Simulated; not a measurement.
Base system: InAs in the zinc blende structure (space group F-43m, No. 216; a = 6.186 Å). Axes: x, y, z lie along the cube axes.

Computed with PBE (PAW, no SOC).

Strains are applied to the cell and any free atomic positions relax; under biaxial strain the out-of-plane vector relaxes too; under stress the whole cell relaxes.

One change was made to it. Results:

```json
[
 {"quantity": "energy relative to the base (free energy F)", "base": "0 meV/atom", "after": "+15 meV/atom"},
 {"quantity": "shortest interatomic distance", "base": "267.9 pm", "after": "271.0 pm"}
]
```

Which change produced these results?
A. biaxial strain +3.56 %, plane normal [001], relaxed out of plane
B. uniaxial stress, 0.5 GPa tension along z
C. uniaxial strain ε_zz = +5.50 %

A, biaxial strain +3.56 %, plane normal [001], relaxed out of plane. For comparison, the energy relative to the base in the other runs: uniaxial strain ε_zz = +5.50 % gives +19 meV/atom; uniaxial stress, 0.5 GPa tension along z gives +0.5 meV/atom.

A case with no gap was solved on a k-mesh chosen for an insulator, which is coarse for it. Stability under load was not tested beyond the relaxation. All final runs are without spin polarisation.
